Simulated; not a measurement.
Unnamed-code run on TiB2 (P1, 3 atoms in the cell): self-consistent single point

Method: PBE (plane waves, PAW; the unnamed code).

Input:

Unnamed-code input:
```yaml
crystal:
  lattice:
    - [3.025930, 0.000000, 0.000000]
    - [-1.512965, 2.620532, 0.000000]
    - [0.000000, 0.000000, 3.228770]
  atoms:
    - { symbol: Ti, position: [0.007660, 0.001901, 0.000253] }
    - { symbol: B, position: [0.326245, 0.663375, 0.503231] }
    - { symbol: B, position: [0.666094, 0.334724, 0.496516] }
basis:
  ecutwfc: 420.0
kpoints:
  mp_grid: { grid: [8, 8, 7] }
hamiltonian:
  xc: pbe
  pseudopotentials: { kind: paw }
scf:
  occupations: { method: fermi_dirac, width: 0.05 }
output:
  forces: true
  eigenvalues: true
  stress: true
```

Output, abridged:

```
WARN dft: RAYON_NUM_THREADS=1 ignored (pool sized by the plan → 1); use --threads N
Pseudopotentials: kind: paw
Pseudopotential: Ti, paw, valence charge 12
Pseudopotential: B, paw, valence charge 3
Crystal: 3 atoms, lattice volume = 25.603 Å³
Basis set: ecut = 420 eV, 503 PW (Γ), exchange–correlation on 48×48×48 points (8 copies of the dense FFT grid, shifted against one another)
Bands: 13, of which v1, the nominal top of the filled ones, is band 9 counted from 1 (8 counted from 0)
Symmetry: 1 space group operations
Space group: P1 (ITA 1), of the structure as read, at distance tolerance 2.9e-5 Å
k-points: 226 of 448 (time reversal used)
Initial density: superposition of atomic densities (neutral atoms: chi_scale 0, normalization atom), corrected by the library's trained network
Initial wavefunctions: pseudopotential atomic-orbital guess
Eigensolver: davidson
Functional: x = pbe(κ = 0.804, μ = 0.2195149727645171), c = pbe(β = 0.06672455060314922)
SCF iter   1: F=—  HF=-2814.689651 eV  |F-HF|=—  |Δ(HF+E_count)|=         —  Δρ=2.75e-3  dr2=1.62e-3  ethr=1.77e-3  ⟨swp⟩=4.3  Hψ=13863  notcnv=0
all-band conjugate gradients solve this SCF's bands
preconditioner: auto → none
SCF iter   2: F=—  HF=-2814.689061 eV  |F-HF|=—  |Δ(HF+E_count)|=   5.90e-4  Δρ=9.06e-4  dr2=1.27e-4  ethr=9.00e-6  ⟨swp⟩=2.9  Hψ=7056  notcnv=0
SCF iter   3: F=—  HF=-2814.689065 eV  |F-HF|=—  |Δ(HF+E_count)|=   4.41e-6  Δρ=2.20e-4  dr2=5.35e-6  ethr=7.04e-7  ⟨swp⟩=2.0  Hψ=3239  notcnv=0
SCF iter   4: F=—  HF=-2814.689060 eV  |F-HF|=—  |Δ(HF+E_count)|=   5.38e-6  Δρ=1.91e-5  dr2=3.51e-8  ethr=2.97e-8  ⟨swp⟩=2.0  Hψ=3179  notcnv=0
iter 5 did not close the SCF: its close was put off for the readings that it lacked (scf_convergence_deferred on its scf_iter line)
SCF iter   5: F=-2814.689060 eV  HF=-2814.689060 eV  |F-HF|=2.41e-10  |Δ(HF+E_count)|=   2.74e-8  Δρ=3.00e-6  dr2=8.89e-10  ethr=1.95e-10  ⟨swp⟩=2.3  Hψ=4308  notcnv=0
SCF iter   6: F=-2814.689060 eV  HF=-2814.689060 eV  |F-HF|=1.46e-11  |Δ(HF+E_count)|=  4.18e-10  Δρ=6.68e-7  dr2=5.33e-11  ethr=4.94e-12  ⟨swp⟩=1.0  Hψ=8419  notcnv=0
SCF 1 converged in 6 iterations: F = -2814.689060 eV  dr2 = 5.33e-11
SCF converged after 6 iterations
Free energy (F): -2814.689060 eV
Harris-Foulkes:  -2814.689060 eV  (|F-HF|=1.46e-11)
Internal energy: -2814.688336 eV  (E = F + TS)
E sigma→0 (E₀):  -2814.688698 eV
Entropy (-TS):   -0.000724 eV (-0.241 meV/atom)
Fermi energy:    15.274028 eV
--- Per-component energies (eV) ---
  E_band       = -93.096703
  E_kinetic    = 376.207267
  E_local      = -786.402806  (includes V_loc(G=0)·N_el)
  E_nonlocal   = 28.831860
  E_hartree    = 333.539710
  E_xc         = -165.172040
  E_vxc        = -202.894894  (∫ρ·V_xc dr)
  E_paw        = -1204.628798  (= ΣΔE_a)
  E_vpaw       = -175.917595  (= ΣTr[D̂ρ^β])
  E_aug_tail   = 0.000100  (compensation charges beyond the density's cutoff)
  E_ewald      = -1397.063629
  E_smearing   = -0.000724  (= −TS)
  E_closure    = 0.000000  (closes the sum)
  Σ components = -2814.689060   (vs F -2814.689060, Δ=0.00e0)
--- Forces (eV/Å), atoms counted from 1 ---
  atom   1  Ti    -0.43408438    -0.10477171    -0.01714514
  atom   2  B      0.42700847     0.24758369    -0.12685996
  atom   3  B      0.00707283    -0.14281273     0.14400344
  max |Σ_I F_I| component: 3.08e-6 eV/Å
--- Stress (GPa, compression-positive) ---
        2.004590       0.297729       0.008507
        0.297729       1.440009       0.001752
        0.008507       0.001752      -0.790927
  P = ⅓ Tr σ = 0.8846 GPa (8.846 kbar)
  The stress holds the Pulay correction. Without it, at fixed plane waves, as pw.x and ABINIT print it: P = 0.6632 GPa
--- Band table (eV; the first three rows and the last of 226) ---
  k-point 0: bands = ["-41.7141", "-18.0781", "-17.7590", "-17.7535", "1.6781", "12.5335", "12.6763", "12.8582", "13.0783", "17.0956", "17.1175", "18.7835", "18.9143"]
  k-point 1: bands = ["-41.7113", "-18.1164", "-17.7559", "-17.7505", "1.9456", "11.0942", "12.7458", "12.8910", "14.5749", "16.4843", "16.5458", "18.3389", "18.4639"]
  k-point 2: bands = ["-41.7050", "-18.2016", "-17.7490", "-17.7437", "2.6588", "9.2127", "13.3588", "13.5149", "15.5805", "15.6739", "15.8703", "17.2297", "17.3373"]
  k-point 225: bands = ["-41.6453", "-18.1742", "-18.1365", "-17.8293", "5.4543", "7.5223", "10.6048", "11.5463", "12.0448", "17.5471", "18.1385", "19.5554", "19.7358"]
```

The run converged in 6 iterations.

The starting cell comes from a database of computed structures (which also holds hypothetical and non-ambient phases and stackings), without a prior relaxation at this level. Its atoms were displaced at random from the sites of space group no. 191. Spin polarisation is off. The unnamed code's pressure includes its estimate of the finite-basis (Pulay) stress.
